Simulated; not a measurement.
Base system: an 8-atom supercell of TiC in the rock salt structure (space group Fm-3m, No. 225; a = 4.333 Å) at its relaxed geometry.

(Cell as relaxed with PBE.)

Levels (PAW, earlier PAW set): PBE (420 eV, no spin-orbit coupling); r2SCAN (500 eV, no spin-orbit coupling).

Each level relaxes its own structure.

Modification: one H atom is added in an open site, starting 1.69 Å from the nearest host atom, atoms relaxed at fixed cell, starting from a slightly rattled geometry.

```json
[
 {"quantity": "final site of the added atom", "PBE": "1 C at 1.16 Å and 3 Ti at 1.83 Å", "r2SCAN": "…"},
 {"quantity": "largest displacement of a host atom from its site in the perfect cell", "PBE": "0.06 Å", "r2SCAN": "…"},
 {"quantity": "pressure", "PBE": "8.2 GPa", "r2SCAN": "…"}
]
```

### Question
Given the PBE results, estimate those of r2SCAN.

### Answer

- final site of the added atom, r2SCAN: 1 C at 1.14 Å and 3 Ti at 1.83 Å
- largest displacement of a host atom from its site in the perfect cell, r2SCAN: 0.06 Å
- pressure, r2SCAN: 8.4 GPa

They agree on the final site of the added atom, next to one C and three Ti, with a slightly shorter C–H distance in r2SCAN; PBE's pressure lies 0.2 GPa below r2SCAN's; the two agree on the largest displacement of a host atom from its site in the perfect cell. Neither level is exact; r2SCAN is the comparison here, not a measurement.

The cell is small, so the values are those of an ordered compound at a high defect concentration; dilute-limit values will differ. All final runs are without spin polarisation.
